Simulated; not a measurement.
The starting structures come from a database of crystals and need not be the phases stable at ambient conditions.

Input:

```yaml
crystal:
  lattice:
    - [3.96610, 0.00000, 0.00000]
    - [-1.98305, 3.43474, 0.00000]
    - [0.00000, 0.00000, 6.67136]
  atoms:
    - { symbol: Fe, position: [0.00000, 0.00000, 0.00000] }
    - { symbol: I, position: [0.33333, 0.66667, 0.24418] }
    - { symbol: I, position: [0.66667, 0.33333, 0.75582] }
```

Space group of this cell: P-3m1, CdI2 type. The cell was relaxed by PBE-D3(BJ); by LDA its mean pressure is -3.4 GPa.

Signs of the converged moments (0: under 0.4 μB), in the order of the atoms: + 0 0.

The collinear ferromagnetic order is imposed and was not compared with others. The moments are laid along axes of the conventional cell, in Cartesian components: c = (0.00, 0.00, 1.00); a = (1.00, 0.00, 0.00); a+2b = (0.00, 1.00, 0.00). Mesh 18×18×8, Fermi-Dirac width 0.05 eV; energies are free energies at that width, and shape anisotropy is left out.

### Question
Compute, with LDA with self-consistent spin-orbit coupling, the easy direction and the energies of the other directions.

### Answer
Lowest: in the plane, a and a+2b alike within 0.02 meV. E(a) − E(c) = -0.70 meV a cell (-1.2 MJ/m³); E(a+2b) − E(c) = -0.70 meV a cell (-1.2 MJ/m³). The size depends strongly on the smearing: extrapolated to zero width, both differences are -1.15 meV a cell, with the same sign.
